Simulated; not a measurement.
Starting geometry of a relaxation of a model of amorphous Si30N40Ti, as a machine-learned potential (CHGNet) left it. It is a model cell: composition and starting density were chosen by hand, and all elements were melted together. Formal charges leave 4 electrons over.

```xyz
71
Lattice="9.2895 0.0000 0.0000 0.0000 9.2895 0.0000 0.0000 0.0000 9.2895" Properties=species:S:1:pos:R:3 pbc="T T T"
Si     8.7823     1.9730     0.2045
Si     4.0049     2.3685     1.0177
Si     9.2004     0.2275     2.4264
Si     8.6331     6.8227     8.3064
Si     7.6631     6.9780     2.1608
Si     6.4029     0.2737     1.1358
Si     4.2034     4.6369     8.8201
Si     4.4045     6.3383     6.2340
Si     2.5177     7.8557     6.6769
Si     5.9748     4.9733     3.6523
Si     1.0440     3.1191     2.3150
Si     4.2186     9.2292     8.5862
Si     6.0543     2.2433     8.2140
Si     1.5463     0.5615     4.9749
Si     5.4431     2.5059     3.6172
Si     0.5538     5.4325     3.3868
Si     4.2432     0.2089     3.3290
Si     4.9312     7.0085     1.4539
Si     1.7094     3.3325     5.4532
Si     2.3396     7.8998     2.7129
Si     8.5684     3.1664     7.1601
Si     9.0890     4.9928     0.3855
Si     6.4949     5.0474     6.8753
Si     7.5431     6.8867     5.3377
Si     2.3023     2.1261     7.9934
Si     5.5848     9.2639     5.9714
Si     3.2992     4.8377     2.3830
Si     8.7630     9.1832     6.6288
Si     1.6957     5.0617     7.3996
Si     1.1913     8.9450     9.0684
N      7.2441     8.5412     5.7995
N      2.2471     1.8321     6.1107
N      2.1323     6.1477     3.1311
N      1.0846     8.5611     5.9987
N      5.1454     3.2799     0.0421
N      6.8979     3.4369     3.7693
N      7.9769     6.3290     0.5591
N      2.5875     0.1049     3.7278
N      5.2899     0.8357     7.4400
N      2.6980     3.2577     1.8053
N      6.1504     6.2377     2.4731
N      2.6921     8.3198     8.3264
N      0.9035     1.3431     8.6807
N      5.9661     5.8080     5.2529
N      2.7366     3.8715     8.1256
N      4.2638     8.0494     6.0560
N      0.0745     0.7027     4.0550
N      0.8715     3.5990     3.9958
N      8.4991     6.5078     3.8122
N      0.5711     4.1080     6.4496
N      0.8058     5.8952     8.5805
N      4.5050     4.1021     3.4567
N      7.6187     8.7512     2.1007
N      5.2241     0.9623     4.5569
N      5.0645     5.5798     7.6536
N      8.9597     8.4712     8.2307
N      3.9308     5.6540     0.9447
N      6.7865     3.3899     7.0294
N      9.2476     1.8727     1.8491
N      1.1409     8.5429     1.5413
N      2.6493     6.1270     6.3853
N      7.8462     6.1336     6.9125
N      8.5799     1.6015     6.4124
N      0.2697     4.5915     1.9175
N      8.6850     3.5433     8.8677
N      3.3711     1.3230     9.1535
N      5.3889     8.3689     0.3408
N      7.1471     1.3787     0.0411
N      5.0211     1.4178     2.1349
N      4.0597     7.9792     2.5416
Ti     8.4450     2.3135     4.5398
```

Calculation: PBE, scalar-relativistic without spin-orbit coupling (plane waves to 420 eV, PAW). Sampling: the zone centre alone; Fermi-Dirac width 0.02 eV; no spin polarisation. The cell is held.

Bonds are counted up to Si-Si 2.60 Å, Si-N 2.16 Å, Si-Ti 2.78 Å, N-N 1.70 Å, N-Ti 2.54 Å, Ti-Ti 3.12 Å. Two cations that share two anions don't count as bonded, nor two that share one unless they lie closer than Si-Si 2.38 Å, Si-Ti 2.71 Å, Ti-Ti 3.04 Å.

Task: What does the relaxation do?

Result: The energy falls by 49 meV/atom in 34 steps, and the largest force component goes from 2.13 to 0.026 eV/Å. Self-consistency was reached. Stress components of up to 3.0 GPa stay. Mean coordination at one set of cut-offs (metal atoms count anions alone where O, N, F or Cl are present): Si 3.97 to 4.00, N 3.08 to 3.08, Ti 4.00 to 4.00. A later run seeded with moments lost them.

Task: Which 6 atoms move most, and how (Å, apart from the cell's own change and a common shift)?

Result: 
| atom | dx | dy | dz |
|---|---|---|---|
| Si6 | 0.78 | -0.58 | -0.89 |
| Si30 | 0.72 | 0.43 | 0.39 |
| N56 | -0.67 | 0.02 | 0.03 |
| N69 | -0.46 | 0.16 | 0.27 |
| N38 | 0.06 | -0.36 | 0.39 |
| Si19 | 0.34 | 0.11 | -0.16 |
